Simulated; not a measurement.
The parent structure is Co in the hcp (Mg type) structure (space group P6_3/mmc, No. 194; a = 2.4561 Å, c = 3.9717 Å; ferromagnetic; relaxed with 0.1 eV smearing).

Level of theory: Kohn–Sham DFT with the PBEsol functional, run with PAW and 420 eV plane waves, no spin-orbit coupling, earlier PAW set.

Base values:

The pressure comes out as 0.0 GPa and the magnetic state is ferromagnetic.

Modification: every lattice vector is shortened by 1.23 %, atoms relaxed at fixed cell.

Task: Estimate the effect on the energy relative to the base, pressure and magnetic state.

Result: The energy increases by 11 meV/atom; the pressure (mean of the normal stresses, compression positive) goes from zero to 9.8 GPa; the magnetic state stays ferromagnetic.

The magnetic state is the one reached from the starting moments; the real material's order can differ, and small cells can't hold many antiferromagnetic ones. The cells carry an imposed strain or load. Whether these cells are dynamically stable was not tested. The base started in P-3m1 and relaxed to P6_3/mmc at this level.
